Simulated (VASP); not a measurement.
# BAs: transverse stress against strain

BAs (zinc blende, F-43m, 13.707 Å³/atom and stress up to 0.01 GPa in the relaxed cell, cube axes along x, y and z) under a strain ε along a cube axis (axis z), the other axes held. r2SCAN in VASP (plane waves, PAW), 600 eV, 12×12×12 Γ-centred mesh, Gaussian smearing 0.05 eV; ions are relaxed, or left where forces stay under 0.02 eV/Å, within the symmetry of each cell. Stress is positive for a compressed cell.

Here s stands for strain and y for stress xx.

```
strain (%)  stress xx (GPa)
----------  ---------------
-1.50                  1.12
-1.00                  0.73
-0.50                  0.36
0.00                   0.01
0.50                  -0.32
1.00                  -0.64
1.50                  -0.94
3.00                      ?
```

Fit y of the 7 rows that show it with a straight line. Means: s 0, y 0.046. About the means, the sum of products is -4.8000 and the sum of squares of s is 7.0000; the slope is their ratio. Least squares gives y = 0.046 - 0.6857·s. Residuals (row less fit): 0.045, -0.002, -0.029, -0.036, -0.023, 0.000, 0.043; standard error 0.036 (degrees of freedom: 5). The slope gives the elastic constant C12 = 69 ± 1 GPa (± standard error of the fit, which holds the terms cut off).

**Question.** Predict the withheld y at s = 3.00 from the fit, and compare with the calculation.

**Answer.** y = 0.046 - 0.6857 × 3.0 = -2.011 GPa. The calculation gives -1.74 GPa, 0.271 GPa above the prediction (9.5 % of the range of y in the table). The row lies outside the fitted rows, so this is an extrapolation. From the scatter of the fitted rows alone, a prediction at this place has a standard error of 0.056 GPa, so the miss is 4.8 times that.

A polynomial of degree 2 through the 12 other runs of the series gives -1.72 there, so most of the miss is curvature that the fit leaves out. Rows are the converged runs of the series near zero and its far end, less any whose ions stayed unrelaxed beside relaxed ones; series whose fitted rows scatter by over a few per cent of the range, as at a crossing or softening among them, aren't shown in this form. Most that stay on the fit to the last digits aren't either.
